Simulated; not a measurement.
Partial pair distribution functions of a relaxed model of amorphous C100, broadened by 0.06 Å; density 2.27 g/cm³. These are PBE-D3(BJ), scalar-relativistic without spin-orbit coupling (plane waves to 420 eV, PAW) values and carry that method's errors. In the spin-polarised cell the level spacing at the Fermi energy can part levels of unlike spin.

Preparation: random packing, a CHGNet melt and quench, and a DFT relaxation. The hot cell started wider than the set density and was brought back towards it in steps. It is the lowest in DFT energy of 2 quenches. It is a model cell: composition and starting density were chosen by hand, and all elements were melted together. The geometry includes D3(BJ) dispersion. A short ab initio anneal came between quench and relaxation. Its density started from a set value of 2.30 and ended at 2.27 g/cm³. Cooling (nominally 820 K/ps over its main leg) ran many orders faster than in experiment, which tends to leave more defects and strain. One small periodic cell is one sample of the glass; other quenches scatter about these values. The volume was free in the relaxation, at fixed shape. Stress components on the final sampling reach 5.0 GPa. On a 2×2×2 Γ-centred mesh force components of up to 0.33 eV/Å stay, since the relaxation ran on one k-point at (1/4, 1/4, 1/4).

| r (Å) | g C-C |
|---|---|
| 1.10 | 0.01 |
| 1.20 | 0.10 |
| 1.30 | 1.16 |
| 1.40 | 4.11 |
| 1.50 | 3.41 |
| 1.60 | 1.26 |
| 1.70 | 0.23 |
| 1.80 | 0.01 |
| 1.90 | 0.00 |
| 2.00 | 0.01 |
| 2.10 | 0.09 |
| 2.20 | 0.28 |
| 2.30 | 0.95 |
| 2.40 | 1.85 |
| 2.50 | 2.07 |
| 2.60 | 1.28 |
| 2.70 | 0.84 |
| 2.80 | 0.73 |
| 2.90 | 0.71 |
| 3.00 | 0.77 |
| 3.10 | 0.88 |
| 3.20 | 0.76 |
| 3.30 | 0.76 |
| 3.40 | 0.84 |
| 3.50 | 1.01 |
| 3.60 | 1.21 |
| 3.70 | 1.31 |
| 3.80 | 1.22 |
| 3.90 | 1.06 |
| 4.00 | 0.87 |
| 4.10 | 0.86 |
| 4.20 | 0.89 |
| 4.30 | 0.90 |
| 4.40 | 1.04 |
| 4.50 | 1.04 |
| 4.60 | 1.10 |
| 4.70 | 1.21 |
| 4.80 | 1.17 |

Within 1.80 Å each C has 3.12 C neighbours on average.
